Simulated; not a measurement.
A structure of MoSe2 on MoSe2 (MoSe2 trigonal-prismatic (1H)) off equilibrium:

```yaml
crystal:
  lattice:
    - [3.28228, 0.00000, 0.00000]
    - [-1.64114, 2.84254, 0.00000]
    - [0.00000, 0.00000, 27.78000]
  atoms:
    - { symbol: Se, position: [0.66667, 0.33333, 0.32397] }
    - { symbol: Mo, position: [0.33333, 0.66667, 0.38409] }
    - { symbol: Se, position: [0.66667, 0.33333, 0.44420] }
    - { symbol: Se, position: [0.66667, 0.33333, 0.55580] }
    - { symbol: Mo, position: [0.33333, 0.66667, 0.61591] }
    - { symbol: Se, position: [0.66667, 0.33333, 0.67603] }
```

Computed with PBE (plane waves to 420 eV, PAW). No spin–orbit coupling; the runs are not spin-polarised. Its k-point mesh 12×12×1, Fermi–Dirac width 0.01 eV. A dipole correction is on.

### Question
What forces act on the atoms (eV/Å, in the order given)?

### Answer
```
atom     Fx     Fy      Fz
----  -----  -----  ------
Se1   0.000  0.000  -0.211
Mo2   0.000  0.000  -0.143
Se3   0.000  0.000  -0.506
Se4   0.000  0.000   0.506
Mo5   0.000  0.000   0.143
Se6   0.000  0.000   0.211
```
